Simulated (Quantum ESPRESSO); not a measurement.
## σxx against uniaxial strain in zinc-blende BAs (space group 216): C11 (Quantum ESPRESSO, PBEsol)

```
BAs
1.0
    0.00000     2.39025     2.39025
    2.35440     0.00000     2.39025
    2.35440     2.39025     0.00000
B As
1 1
Direct
  0.00000   0.00000   0.00000
  0.75000   0.75000   0.75000
```

Level of theory: PBEsol, GBRV 1.5 ultrasoft (PBESOL) pseudopotentials (plane waves; Quantum ESPRESSO 7.5). Settings: ecutwfc = 52 Ry; ecutrho = 260 Ry; occupations = smearing; smearing = fermi-dirac; degauss = 0.000734986 Ry; potentials = {B: b_pbesol_v1.4.uspp.F.UPF, As: as_pbesol_v1.uspp.F.UPF}; K_POINTS = automatic 14 14 14 0 0 0; conv_thr = 1e-10 Ry; mixing_beta = 0.4. The cell above is the first row's. The rows stretch one cube axis (x) by the strain ε and hold the other two. Stress is positive in tension. In all rows fractional positions and the k mesh are held.

| ε (%) | σxx (GPa) |
|---|---|
| -1.5 | -4.14 |
| -1.0 | -2.72 |
| -0.5 | -1.31 |
| 0.0 | 0.08 |
| 0.5 | 1.46 |
| 1.0 | 2.82 |
| 1.5 | 4.16 |
| 2.0 | ? |

Fit σxx of the 7 rows that show it with a parabola. Least squares gives σxx = 0.082 + 2.7679·ε - 0.0319·ε². Residuals (row less fit): 0.002, -0.002, 0.000, -0.002, 0.002, 0.002, -0.002; standard error 0.002 (degrees of freedom: 4). The slope at ε = 0, 2.7679 GPa per cent, gives C11 ≈ 100 × 2.7679 = 277 GPa, for the static lattice.

Problem. Estimate the missing σxx (ε = 2.0); what did the run itself give?

Solution. σxx = 0.082 + 2.7679 × 2.0 - 0.0319 × 2.0² = 5.490 GPa. The calculation gives 5.48 GPa, 0.010 GPa below the prediction (0.1 % of the range of σxx in the table). The row lies outside the fitted rows, so this is an extrapolation.

Carrying the step between the two nearest rows on in a straight line would have given 5.50, off by 0.02; series whose last step already gives the withheld value aren't shown. The reference cell has the volume at which an earlier scan in this program and functional put its minimum by a fit. The runs keep the symmetry of the cell, so they don't test it for distortions. The unstrained cell stands at a pressure of -0.08 GPa, and the constants belong to that pressure. By symmetry this strain leaves no force on the atoms; the largest in the rows is 0.000 eV/Å. Cutoffs and mesh are single choices, not tested for convergence of this quantity. Series with a scatter that would blur these digits, or in which a gap closes, are not shown. Strain series were run only where this level's volume lies within 10 % of a first guess from the measured size.
